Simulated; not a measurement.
Base system: TaC in the rock salt structure (space group Fm-3m, No. 225; a = 4.440 Å).

Modification: cell and atoms relaxed at a pressure of 9 GPa.

Levels (PAW): PBEsol (420 eV, spin-orbit coupling left out); r2SCAN (500 eV, no spin-orbit coupling).

The geometry is relaxed with PBEsol.

- PBEsol pressure = 9.0 GPa

With r2SCAN at the same geometry, the pressure increases by 5.7 GPa, from 9.0 GPa to 14.7 GPa.

Single points use the geometry relaxed with PBEsol. Their cutoffs differ, which shifts pressures a little. Load acts through the strain it causes; cell and atoms are relaxed under it. No phonon test of stability was made. Competing high-pressure phases were not computed. The final runs are not spin-polarised. An odd electron count without spin: TaC.
